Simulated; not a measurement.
Checking a run of the unnamed code on Os (P-1, 2 atoms in the cell). The aim is a self-consistent single point with DFT, PBEsol, plane waves, PAW files made with PBE.

The input file:

Unnamed-code input:
```yaml
crystal:
  lattice:
    - [2.746130, 0.000000, 0.000000]
    - [-1.373065, 2.378218, 0.000000]
    - [0.000000, 0.000000, 4.326310]
  atoms:
    - { symbol: Os, position: [0.333811, 0.665344, 0.253373] }
    - { symbol: Os, position: [0.666189, 0.334656, 0.746627] }
basis:
  ecutwfc: 15.4 Ry
kpoints:
  mp_grid:
    grid: [15, 15, 8]
    shift: [0.5, 0.5, 0.5]
hamiltonian:
  xc: pbesol
  pseudopotentials:
    paw: { folder: ./paw }
    kind: paw
scf:
  occupations:
    method: fermi_dirac
    width: 0.0073 Ry
output:
  forces: true
  eigenvalues: true
  stress: true
```

The program printed (abridged):

```
WARN basis.ecutwfc = 209.5276740941076 eV is below the records' recommended cutoff, and the density's cutoff is lower with it unless basis.ecutrho_ratio is …
WARN dft: RAYON_NUM_THREADS=1 ignored (pool sized by the plan → 1); use --threads N
Pseudopotentials: kind: paw
Pseudopotential: Os, paw, valence charge 16
Crystal: 2 atoms, lattice volume = 28.255 Å³
Basis set: ecut = 209.5276740941076 eV, 197 PW (Γ), exchange–correlation on 30×30×48 points (8 copies of the dense FFT grid, shifted against one another)
Bands: 20, of which v1, the nominal top of the filled ones, is band 16 counted from 1 (15 counted from 0)
Symmetry: 2 space group operations
Space group: P-1 (ITA 2), of the structure as read, at distance tolerance 3.0e-5 Å
k-points: 900 of 1800
PAW frozen core: Os, regenerated for the run's functional, and the local potential with it
Initial density: superposition of atomic densities (chi_scale 0.1, normalization cell)
Initial wavefunctions: pseudopotential atomic-orbital guess
Eigensolver: davidson
Functional: x = pbesol(κ = 0.804, μ = 0.12345679012345678), c = pbesol(β = 0.046)
SCF iter   1: F=—  HF=-22499.165008 eV  |F-HF|=—  |Δ(HF+E_count)|=         —  Δρ=1.02e-1  dr2=2.64e0  ethr=3.10e-3  ⟨swp⟩=4.6  Hψ=74516  notcnv=0
all-band conjugate gradients solve this SCF's bands
preconditioner: auto → none
SCF iter   2: F=—  HF=-22498.245626 eV  |F-HF|=—  |Δ(HF+E_count)|=   9.19e-1  Δρ=5.61e-2  dr2=8.16e-1  ethr=3.10e-3  ⟨swp⟩=2.8  Hψ=39492  notcnv=0
   [... lines left out ...]
SCF iter   5: F=—  HF=-22497.860298 eV  |F-HF|=—  |Δ(HF+E_count)|=   7.27e-4  Δρ=1.43e-4  dr2=1.20e-5  ethr=2.79e-6  ⟨swp⟩=2.2  Hψ=27781  notcnv=0
SCF iter   6: F=—  HF=-22497.860273 eV  |F-HF|=—  |Δ(HF+E_count)|=   2.50e-5  Δρ=2.52e-5  dr2=1.10e-7  ethr=3.76e-8  ⟨swp⟩=2.0  Hψ=25299  notcnv=0
SCF iter   7: F=-22497.860273 eV  HF=-22497.860273 eV  |F-HF|=2.78e-9  |Δ(HF+E_count)|=   2.83e-8  Δρ=5.25e-6  dr2=4.82e-9  ethr=3.13e-10  ⟨swp⟩=5.0  Hψ=69183  notcnv=0
SCF 1 converged in 7 iterations: F = -22497.860273 eV  dr2 = 4.82e-9
Free energy (F): -22497.860273 eV
Internal energy: -22497.821090 eV  (E = F + TS)
E sigma→0 (E₀):  -22497.840682 eV
Entropy (-TS):   -0.039183 eV (-19.591 meV/atom)
Fermi energy:    25.615217 eV
--- Forces (eV/Å), atoms counted from 1 ---
  atom   1  Os    -0.01295829     0.02567062    -0.13787363
  atom   2  Os     0.01295829    -0.02567062     0.13787363
--- Stress (GPa, compression-positive) ---
       -7.403400      -0.153112       0.029003
       -0.153112      -7.600494      -0.030524
        0.029003      -0.030524     -11.702139
  P = ⅓ Tr σ = -8.9020 GPa (-89.020 kbar)
  The stress holds the Pulay correction. Without it, at fixed plane waves, as pw.x and ABINIT print it: P = -196.1932 GPa
```

Is this run sound? If not, what is wrong?

The run is not sound. The fault is a basis or grid far too coarse for these potentials. The error of an incomplete plane-wave basis or grid does not cancel at such settings. To fix it, restore the cutoff that the potentials need and check convergence. The run converged in 7 iterations without an error; against the sound input the free energy rises by 3.40 eV/atom, the pressure goes from -6.61 to -8.90 GPa and the largest force goes from 0.467 to 0.141 eV/Å. At a fixed set of plane waves, without the program's Pulay estimate, the pressure is -196.19 GPa against -6.72 GPa.

The sound input it was made from differs as follows (other fixes are possible):
```diff
-  ecutwfc: 15.4 Ry
+  ecutwfc: 30.9 Ry
```

With that input, the run converged in 7 iterations: free energy E − TS (on the zero of these files) -22504.6583 eV; Fermi level (on the code's own zero) 25.55 eV; pressure -6.61 GPa; largest force (vector length) 0.467 eV/Å (DFT, PBEsol, plane waves, PAW files made with PBE).

On the sound input: the starting cell comes from a database of computed structures (which also holds hypothetical and non-ambient phases and stackings), without a prior relaxation at this level. Its atoms were displaced at random from the sites of space group no. 194. Spin-orbit coupling is off. Spin polarisation is off. With a pressure of about -7 GPa the cell is away from its equilibrium volume at this level. The unnamed code's pressure includes its estimate of the finite-basis (Pulay) stress.
